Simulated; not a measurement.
A set of cells, compared by their band gap.

Cell A: Si (diamond, Fd-3m), 2 atoms in the cell, k-point mesh 10×10×10 on the run's own vectors.
```
CELL_PARAMETERS angstrom
      0.00000     2.73499     2.73499
      2.73499     0.00000     2.73499
      2.73499     2.73499     0.00000
ATOMIC_POSITIONS crystal
  Si 0.75000 0.75000 0.75000
  Si 0.50000 0.50000 0.50000
```

Cell B: CuCl (zinc blende, F-43m), 2 atoms in the cell; spin state with PBE: run without spin, k-point mesh 12×12×12 on the run's own vectors.
```cif
data_ClCu
_chemical_formula_sum 'Cu1 Cl1'
_space_group_name_H-M_alt 'P 1'
_space_group_IT_number 1
_cell_length_a 3.83539
_cell_length_b 3.83539
_cell_length_c 3.83539
_cell_angle_alpha 60.000
_cell_angle_beta 60.000
_cell_angle_gamma 60.000
loop_
_space_group_symop_operation_xyz
  'x, y, z'
loop_
_atom_site_label
_atom_site_type_symbol
_atom_site_fract_x
_atom_site_fract_y
_atom_site_fract_z
_atom_site_occupancy
Cu1 Cu 0.00000 0.00000 0.00000 1
Cl1 Cl 0.25000 0.25000 0.25000 1
```

Plane-wave PAW calculations with the program, its default PAW set, cutoff 420 eV, 500 eV for r2SCAN. The structures are at rest with PBE; other levels are single points on them. HSE06 runs on coarser k-point meshes, which give the PBE gaps of the finer ones within 0.03 eV. Neutral cells; Fermi-Dirac smearing of at most 0.05 eV in the solids, energies taken to zero width. The lattices are those relaxed with PBE, so at other levels the solids can be strained, which adds to the spread. No Hubbard U is applied. A dispersion term ran beside these levels; it doesn't touch the electrons. Gaps are highest filled to lowest empty Kohn-Sham level on the run's k-point mesh, states of defects and surfaces included; edges off the mesh make the true gap smaller, and under 0.08 eV counts as none.

Problem. Predict the band gap (eV) of each cell with HSE06.

Solution. 
| cell | HSE06 |
|---|---|
| A | 1.17 |
| B | 2.36 |

With HSE06 the value of B exceeds that of A by 1.19 eV.

Problem. Does the picture change with the functional?

Solution. 
```csv
system,PBE,r2SCAN
A,0.62 (indirect),0.80 (indirect)
B,0.53 (direct),0.89 (direct)
```

With PBE the value of A exceeds that of B by 0.09 eV. With r2SCAN the value of B exceeds that of A by 0.09 eV.
